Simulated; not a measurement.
Start from Pt in the fcc (Cu type) structure (space group Fm-3m, No. 225; a = 3.920 Å; relaxed with 0.1 eV smearing). Axes: x, y, z lie along the cube axes.

The values are results of Kohn–Sham DFT with the PBEsol functional, run with PAW and 420 eV plane waves, spin-orbit coupling left out, not measurements.

Before the change:

The pressure is 0.0 GPa. The shortest interatomic distance is 277.2 pm.

One thing is altered: compressive biaxial strain of 2.08 % in the plane normal to [111], as in epitaxy on a mismatched substrate; the out-of-plane cell vector and the atoms relax.

### Question
How does this affect the pressure?

### Answer
The pressure (mean of the normal stresses, compression positive) goes from zero to 6.0 GPa.

### Question
Predict the new ratio −ε⊥/ε∥.

### Answer
The ratio −ε⊥/ε∥ is 1.18.

### Question
How does this affect the shortest interatomic distance?

### Answer
The shortest interatomic distance drops by 5.8 pm, from 277.2 pm to 271.4 pm.

Whether these cells are dynamically stable was not tested. All final runs are without spin polarisation.
